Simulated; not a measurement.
Starting geometry of a relaxation of a model of amorphous Ge-Sb-Te (Ge7Sb14Te28), as a machine-learned potential (CHGNet) and a short ab initio anneal left it, thermal displacements included (the thermostat lags, so the frame can be far hotter than the set 300 K). It is a model cell: composition and starting density were chosen by hand, and all elements were melted together.

```
CELL_PARAMETERS angstrom
     11.77155     0.00000     0.00000
      0.00000    11.77155     0.00000
      0.00000     0.00000    11.77155
ATOMIC_POSITIONS crystal
  Ge 0.31289 0.01367 0.91046
  Ge 0.63647 0.51414 0.69530
  Ge 0.46047 0.81803 0.32862
  Ge 0.85912 0.87194 0.70803
  Ge 0.94227 0.00138 0.96827
  Ge 0.97708 0.13036 0.57876
  Ge 0.32733 0.11067 0.47366
  Sb 0.11395 0.70917 0.28723
  Sb 0.81228 0.13638 0.41144
  Sb 0.15464 0.38897 0.40375
  Sb 0.43014 0.41376 0.89020
  Sb 0.20111 0.80565 0.55823
  Sb 0.57869 0.17400 0.73323
  Sb 0.16428 0.64685 0.92148
  Sb 0.89736 0.33785 0.08855
  Sb 0.88379 0.67888 0.96567
  Sb 0.56379 0.92062 0.11555
  Sb 0.54891 0.23211 0.27044
  Sb 0.95912 0.39403 0.64296
  Sb 0.62598 0.58070 0.39226
  Sb 0.33007 0.57348 0.60474
  Te 0.69132 0.83990 0.89896
  Te 0.73161 0.53043 0.11352
  Te 0.96551 0.55435 0.41565
  Te 0.44051 0.65312 0.83817
  Te 0.50563 0.11871 0.96285
  Te 0.15683 0.44208 0.80374
  Te 0.77708 0.13124 0.14079
  Te 0.56708 0.04798 0.43585
  Te 0.97291 0.85406 0.13825
  Te 0.47152 0.37125 0.55557
  Te 0.82452 0.10839 0.79675
  Te 0.68459 0.37101 0.85858
  Te 0.37433 0.93074 0.67926
  Te 0.41110 0.46968 0.11716
  Te 0.35968 0.59911 0.36133
  Te 0.16607 0.18247 0.68938
  Te 0.53943 0.74644 0.54945
  Te 0.85320 0.61433 0.67308
  Te 0.11122 0.15686 0.95625
  Te 0.72481 0.34353 0.53436
  Te 0.34274 0.83759 0.05825
  Te 0.23078 0.94389 0.34888
  Te 0.30383 0.22951 0.25639
  Te 0.70722 0.77375 0.27206
  Te 0.04584 0.84163 0.82023
  Te 0.00790 0.24769 0.29387
  Te 0.97842 0.91261 0.50621
  Te 0.12628 0.51990 0.12184
```

Calculation: PBE, scalar-relativistic without spin-orbit coupling, PAW (unnamed code default set, large-core Te) (plane waves to 420 eV). Sampling: one k-point at (1/4, 1/4, 1/4); Fermi-Dirac width 0.05 eV; no spin polarisation. The cell may change its shape at fixed volume.

Neighbours within Ge-Ge 2.85 Å, Ge-Sb 3.11 Å, Ge-Te 3.00 Å, Sb-Sb 3.16 Å, Sb-Te 3.40 Å, Te-Te 3.31 Å count as bonded.

Task: What does the relaxation do?

Result: The energy falls by 117 meV/atom in 54 steps, and the largest force component goes from 1.05 to 0.021 eV/Å. The calculation finished and met its thresholds. Stress components of up to 1.1 GPa stay. Mean coordination at one set of cut-offs (metal atoms count anions alone where O, N, F or Cl are present): Ge 3.14 to 3.29, Sb 3.86 to 4.50, Te 2.86 to 3.07.

Task: Which 12 atoms move most, and how (Å, apart from the cell's own change and a common shift)?

Result: 
| atom | dx | dy | dz |
|---|---|---|---|
| Sb14 | 1.57 | 0.38 | -0.27 |
| Sb12 | -1.30 | -0.90 | 0.42 |
| Sb19 | 1.28 | -1.01 | -0.10 |
| Te40 | 0.62 | -0.25 | 1.42 |
| Te39 | 0.84 | -0.46 | 1.10 |
| Te44 | 0.36 | 1.10 | -0.85 |
| Te25 | 1.09 | -0.24 | -0.82 |
| Sb20 | -0.21 | -1.33 | -0.09 |
| Te48 | -1.02 | -0.76 | 0.34 |
| Te29 | -1.04 | 0.77 | -0.05 |
| Te34 | -0.88 | -0.83 | 0.31 |
| Te22 | -0.33 | -0.43 | 1.06 |
